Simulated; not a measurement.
These are PBE (plane waves to 420 eV, PAW) values and carry that method's errors.

Plane-averaged electrostatic potential energy along the normal, in eV from the Fermi level, for a constructed model of the (100) surface of bcc Fe, ferromagnetic (in the relaxation 1 Fe–V bonds formed), a pseudomorphic layer of V in the host's stacking (bottom of the slab: a bare face, its two planes held):

```json
[
 {"z (Å)": "3.68", "V (eV)": "3.89"},
 {"z (Å)": "3.97", "V (eV)": "3.89"},
 {"z (Å)": "4.25", "V (eV)": "3.89"},
 {"z (Å)": "4.53", "V (eV)": "3.89"},
 {"z (Å)": "4.82", "V (eV)": "3.88"},
 {"z (Å)": "5.10", "V (eV)": "3.87"},
 {"z (Å)": "5.38", "V (eV)": "3.84"},
 {"z (Å)": "5.67", "V (eV)": "3.80"},
 {"z (Å)": "5.95", "V (eV)": "3.71"},
 {"z (Å)": "6.23", "V (eV)": "3.53"},
 {"z (Å)": "6.52", "V (eV)": "3.17"},
 {"z (Å)": "6.80", "V (eV)": "2.49"},
 {"z (Å)": "7.08", "V (eV)": "1.16"},
 {"z (Å)": "7.37", "V (eV)": "-2.13"},
 {"z (Å)": "7.65", "V (eV)": "-7.58"},
 {"z (Å)": "7.93", "V (eV)": "-11.57"},
 {"z (Å)": "8.22", "V (eV)": "-12.30"},
 {"z (Å)": "8.50", "V (eV)": "-9.98"},
 {"z (Å)": "8.78", "V (eV)": "-7.55"},
 {"z (Å)": "9.07", "V (eV)": "-8.98"},
 {"z (Å)": "9.35", "V (eV)": "-11.81"},
 {"z (Å)": "9.63", "V (eV)": "-12.18"},
 {"z (Å)": "9.92", "V (eV)": "-9.65"},
 {"z (Å)": "10.20", "V (eV)": "-6.90"},
 {"z (Å)": "10.48", "V (eV)": "-8.31"},
 {"z (Å)": "10.77", "V (eV)": "-11.47"},
 {"z (Å)": "11.05", "V (eV)": "-12.28"},
 {"z (Å)": "11.33", "V (eV)": "-10.14"},
 {"z (Å)": "11.62", "V (eV)": "-7.43"},
 {"z (Å)": "11.90", "V (eV)": "-8.44"},
 {"z (Å)": "12.18", "V (eV)": "-11.45"},
 {"z (Å)": "12.47", "V (eV)": "-12.29"},
 {"z (Å)": "12.75", "V (eV)": "-10.27"},
 {"z (Å)": "13.03", "V (eV)": "-7.80"},
 {"z (Å)": "13.32", "V (eV)": "-8.89"},
 {"z (Å)": "13.60", "V (eV)": "-11.75"},
 {"z (Å)": "13.88", "V (eV)": "-12.30"},
 {"z (Å)": "14.17", "V (eV)": "-9.90"},
 {"z (Å)": "14.45", "V (eV)": "-6.61"},
 {"z (Å)": "14.73", "V (eV)": "-7.43"},
 {"z (Å)": "15.02", "V (eV)": "-11.11"},
 {"z (Å)": "15.30", "V (eV)": "-13.06"},
 {"z (Å)": "15.58", "V (eV)": "-12.21"},
 {"z (Å)": "15.87", "V (eV)": "-10.96"},
 {"z (Å)": "16.15", "V (eV)": "-10.50"},
 {"z (Å)": "16.43", "V (eV)": "-10.62"},
 {"z (Å)": "16.72", "V (eV)": "-10.29"},
 {"z (Å)": "17.00", "V (eV)": "-8.82"},
 {"z (Å)": "17.28", "V (eV)": "-5.02"},
 {"z (Å)": "17.57", "V (eV)": "-0.78"},
 {"z (Å)": "17.85", "V (eV)": "1.20"},
 {"z (Å)": "18.13", "V (eV)": "2.28"},
 {"z (Å)": "18.42", "V (eV)": "2.90"},
 {"z (Å)": "18.70", "V (eV)": "3.24"},
 {"z (Å)": "18.98", "V (eV)": "3.43"},
 {"z (Å)": "19.27", "V (eV)": "3.54"},
 {"z (Å)": "19.55", "V (eV)": "3.60"},
 {"z (Å)": "19.83", "V (eV)": "3.63"},
 {"z (Å)": "20.12", "V (eV)": "3.65"},
 {"z (Å)": "20.40", "V (eV)": "3.66"},
 {"z (Å)": "20.68", "V (eV)": "3.66"},
 {"z (Å)": "20.97", "V (eV)": "3.66"}
]
```

Slab: 7 atoms, 9.3 Å thick at the start (thin: gaps and levels are the slab's own); k 13x13x1, smearing 0.1 eV, dipole-corrected; 2 atoms held, the rest relaxed; held to the start's symmetry, so lower structures may exist; spin-polarised, ending with about 12.0 μB a cell; orders that need a larger cell were not tried, no spin-orbit, no U. It is one candidate, not shown to be the stable structure of the face.

The vacuum level lies 3.67 eV above the Fermi level over the top face and 3.89 eV above it under the bottom face.
